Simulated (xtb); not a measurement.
xtb 6.7.1, GFN2-xTB: CC1(C)c2ccccc2-c2ccc(C#Cc3ccc[se]3)cc21, 38 atoms. The geometry is a generated start, not checked to be a minimum at this level.

```json
{
  "run_flags": "--grad",
  "method": "GFN2-xTB",
  "--acc": "1 (default)",
  "--etemp (K)": "300 (default)",
  "basis_functions": "110",
  "valence_electrons": "106"
}
```

One run each on 1 thread. Values of broydamp tried: 0.02, 0.05, 0.1, 0.2, 0.4 (default), 0.6, 0.8, 1.

### Question
Predict the course of the SCC iterations along this series.

### Answer
Fewest SCC iterations, within one of each other: 0.2 with 14, 0.4 (default) with 14, 0.6 with 14, 0.8 with 14. The count rises to 22 at 0.02. All converge to one solution.

```json
[
 {"broydamp": "0.02", "SCC iterations": "22", "end": "same solution"},
 {"broydamp": "0.05", "SCC iterations": "19", "end": "same solution"},
 {"broydamp": "0.1", "SCC iterations": "17", "end": "same solution"},
 {"broydamp": "0.2", "SCC iterations": "14", "end": "same solution"},
 {"broydamp": "0.4 (default)", "SCC iterations": "14", "end": "same solution"},
 {"broydamp": "0.6", "SCC iterations": "14", "end": "same solution"},
 {"broydamp": "0.8", "SCC iterations": "14", "end": "same solution"},
 {"broydamp": "1", "SCC iterations": "16", "end": "same solution"}
]
```
